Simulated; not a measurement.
## SiS2: response to strain

Consider SiS2 (space group Ibam, No. 72; made of chains).

```xyz
6
Lattice="-2.9015 4.9459 2.7728 2.9015 -4.9459 2.7728 2.9015 4.9459 -2.7728" Properties=species:S:1:pos:R:3 pbc="T T T"
S      1.7428     3.8104     2.7728
S      1.1587    -1.1355     2.7728
S      1.7428     6.0814     0.0000
S      1.1587     1.1355     0.0000
Si     0.0000     0.0000     4.1591
Si     0.0000     0.0000     1.3864
```

Cartesian axes are those of the cell as printed.

Strains are applied to the cell and any free atomic positions relax; under stress the whole cell relaxes.

Level of theory: r2SCAN (plane waves to 500 eV, PAW, no spin-orbit coupling).

Candidates:
(a) uniaxial strain ε_zz = −1.13 %
(b) uniaxial stress, 8 GPa compression along z
(c) uniaxial strain ε_xx = −4.71 %

Base values:

```
Property   Result
--------  -------
Band gap  3.31 eV
```

**Question.** Order them by band gap, lowest first.

**Answer.** (b) uniaxial stress, 8 GPa compression along z (3.12 eV), (c) uniaxial strain ε_xx = −4.71 % (3.20 eV), (a) uniaxial strain ε_zz = −1.13 % (3.28 eV)

Gaps are read on the SCF mesh and a high-symmetry path. Beyond what the load breaks, stability against distortions was not tested. No dispersion term is included, though the crystal is made of layers, chains or molecules, so its spacings can come out too wide.

The program is a code for electronic structure.
